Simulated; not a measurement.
Start from AlN in the rock salt structure (space group Fm-3m, No. 225; a = 4.0452 Å; a model cell, its experimental status unchecked).

Modification: the cell is scaled by 0.9575 in all directions; the atoms relax in the strained cell.

Levels (PAW): PBEsol (420 eV, no spin-orbit coupling); r2SCAN (500 eV, no spin-orbit coupling); HSE06 (420 eV, spin-orbit coupling left out).

One geometry, relaxed with PBEsol, under each level:

Notes on the quantities. hole mass: degenerate bands, along [100].

```json
[
 {"level": "PBEsol", "band gap": "4.88 eV", "lowest conduction level above the VBM at special points": "X 4.88 eV; K 6.53 eV; U 6.53 eV; L 6.88 eV", "electron mass": "1.0 mₑ along k, 0.24 mₑ across (at X)", "hole mass": "0.38, 0.85, 0.85 mₑ (at Γ)", "pressure": "44.22 GPa"},
 {"level": "r2SCAN", "band gap": "?", "lowest conduction level above the VBM at special points": "?", "electron mass": "1.0 mₑ along k, 0.24 mₑ across (at X)", "hole mass": "?", "pressure": "?"},
 {"level": "HSE06", "band gap": "6.34 eV", "lowest conduction level above the VBM at special points": "X 6.34 eV; K 8.13 eV; U 8.13 eV; Γ 9.34 eV", "electron mass": "–", "hole mass": "–", "pressure": "–"}
]
```

### Question
Give the withheld r2SCAN results.

### Answer

- r2SCAN, band gap: 5.77 eV
- r2SCAN, lowest conduction level above the VBM at special points: X 5.77 eV; K 7.51 eV; U 7.51 eV; L 7.79 eV
- r2SCAN, hole mass: 0.37, 0.84, 0.84 mₑ (at Γ)
- r2SCAN, pressure: 43.87 GPa

Single points use the geometry relaxed with PBEsol. Their cutoffs differ, which shifts pressures a little. HSE06 gaps are upper bounds (no full band path). Effective masses come from finite differences of ±0.01 Å⁻¹. Along k means along the line from Γ to the band edge. No phonon test of stability was made. The base started in P3_121 and relaxed to Fm-3m at this level. This is not the structure that AlN has at room temperature and ambient pressure.
